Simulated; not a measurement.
```
CELL_PARAMETERS angstrom
      4.21436     0.00000     0.00000
     -2.10718     3.64974     0.00000
      0.00000     0.00000    52.24249
ATOMIC_POSITIONS crystal
  Cd 0.00000 0.00000 0.00085
  S  0.00000 0.00000 0.04985
  Cd 0.33333 0.66667 0.06591
  S  0.33333 0.66667 0.11505
  Cd 0.66667 0.33333 0.13112
  S  0.66667 0.33333 0.18026
  Cd 0.00000 0.00000 0.19634
  S  0.00000 0.00000 0.24548
  Cd 0.33333 0.66667 0.26155
  S  0.33333 0.66667 0.31070
  Cd 0.66667 0.33333 0.32678
  S  0.66667 0.33333 0.37592
  Cd 0.00000 0.00000 0.39200
  S  0.00000 0.00000 0.44114
  Cd 0.33333 0.66667 0.45722
  S  0.33333 0.66667 0.50636
  Cd 0.66667 0.33333 0.52243
  S  0.66667 0.33333 0.57157
  Cd 0.00000 0.00000 0.58763
  S  0.00000 0.00000 0.63676
  Cd 0.33333 0.66667 0.65282
  S  0.33333 0.66667 0.70197
  Cd 0.66667 0.33333 0.71803
  Se 0.66667 0.33333 0.76929
  Cd 0.00000 0.00000 0.78885
  Se 0.00000 0.00000 0.83994
  Cd 0.33333 0.66667 0.85952
  Se 0.33333 0.66667 0.91061
  Cd 0.66667 0.33333 0.93018
  Se 0.66667 0.33333 0.98126
```

Values marked by level come from PBE (plane waves to 420 eV, PAW); HSE06 (plane waves to 420 eV, PAW). Geometries and values that name no level are of the first. Spin–orbit coupling is left out; PBE gaps are too small against experiment. Its k-point mesh 9×9×1, Fermi–Dirac width 0.01 eV. HSE06 ran on meshes of its own (6×6×2); its edges and gaps are taken over the mesh and over extra points off it, mostly where PBE has its edges.

Question: This cell holds two materials in layers. Name them, and give its gap and band alignment.

Answer: A (111) superlattice of 11 double layers of CdS and 4 of CdSe (both in the zinc blende type), in-plane lattice that of InP; the cell holds Cd15S11Se4 (CdS and CdSe held in this type, which need not be the stable form). Offsets are the edge of CdSe less that of CdS.
```
Property                                                                                Result
-----------------------------------------------------------------------  ---------------------
strain of bulk CdS held on this lattice, in plane and along the normal   +0.56 %, then -0.47 %
strain of bulk CdSe held on this lattice, in plane and along the normal  -3.81 %, then +3.19 %
PBE gap of the superlattice over the mesh and listed points off it                     0.48 eV
slope of the mean potential energy in CdS                                       +0.4 MV/cm × e
slope of the mean potential energy in CdSe                                      -1.3 MV/cm × e
valence offset, CdSe less CdS (PBE)                                                   +0.57 eV
valence offset, CdSe less CdS (HSE06 edges on the PBE line-up)                        +0.64 eV
```
